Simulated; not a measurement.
Start from CsPbBr3 in the cubic perovskite structure (space group Pm-3m, No. 221; a = 5.872 Å).

Perturbation: cell and atoms relaxed at a pressure of 30 GPa.

Levels (PAW): PBEsol (420 eV, no spin-orbit coupling); PBEsol+SOC (420 eV, with spin-orbit coupling).

The geometry is relaxed with PBEsol.

```
Quantity            Value
---------------  --------
PBEsol band gap      zero
PBEsol pressure  30.0 GPa
```

**Question.** How does going to PBEsol+SOC change the band gap and pressure?

**Answer.** The band gap becomes 0.39 eV (PBEsol: zero); the pressure falls by 0.8 GPa (30.0 GPa → 29.2 GPa).

Single points use the geometry relaxed with PBEsol. The mesh was chosen for an insulator and is coarse for the gapless case. Differences between runs with and without spin-orbit coupling are approximate. Spin-orbit coupling, missing from the scalar runs, can matter with Pb. Load acts through the strain it causes; cell and atoms are relaxed under it. Stability against distortions was not tested. Competing high-pressure phases were not computed. The runs without spin-orbit coupling are not spin-polarised. Many cubic perovskites are stable only at high temperature; tilts and polar distortions were not tested. This is not the structure that CsPbBr3 has at room temperature and ambient pressure. The zero or small gap of CsPbBr3 under pressure 30 GPa can change with the level of theory.
